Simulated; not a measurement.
The parent structure is AgRhO2 (space group R-3m, No. 166; a = 3.106 Å, c = 18.852 Å (hexagonal axes); a model cell, its experimental status unchecked).

(Cell as relaxed with PBE.)

Levels (PAW): PBE (420 eV, no spin-orbit coupling); PBEsol (420 eV, without spin-orbit coupling).

Each level relaxes its own structure.

```json
[
 {"quantity": "volume per atom", "PBE": "13.13 Å³", "PBEsol": "___"},
 {"quantity": "lattice parameter a", "PBE": "3.106 Å", "PBEsol": "___"},
 {"quantity": "lattice parameter c", "PBE": "18.852 Å", "PBEsol": "___"},
 {"quantity": "band gap", "PBE": "0.45 eV", "PBEsol": "___"},
 {"quantity": "gap character", "PBE": "indirect, S₂–F (13 % along) → k = (0.083, 0.417, 0.417) in the run's primitive reciprocal basis", "PBEsol": "___"}
]
```

Problem. Predict the PBEsol column.

Solution. 
- volume per atom, PBEsol: 12.50 Å³
- lattice parameter a, PBEsol: 3.054 Å
- lattice parameter c, PBEsol: 18.576 Å
- band gap, PBEsol: 0.42 eV
- gap character, PBEsol: indirect, S₂–F (12 % along) → k = (0.083, 0.417, 0.417) in the run's primitive reciprocal basis

PBE's volume per atom lies 0.63 Å³ above PBEsol's (5.0 %); PBE's lattice parameter a lies 0.052 Å above PBEsol's (1.7 %); PBE's lattice parameter c lies 0.2766 Å above PBEsol's (1.5 %); PBE's band gap lies 0.03 eV above PBEsol's; the two agree on the gap character. Neither level is exact; PBEsol is the comparison here, not a measurement.

Stability against distortions was not tested.
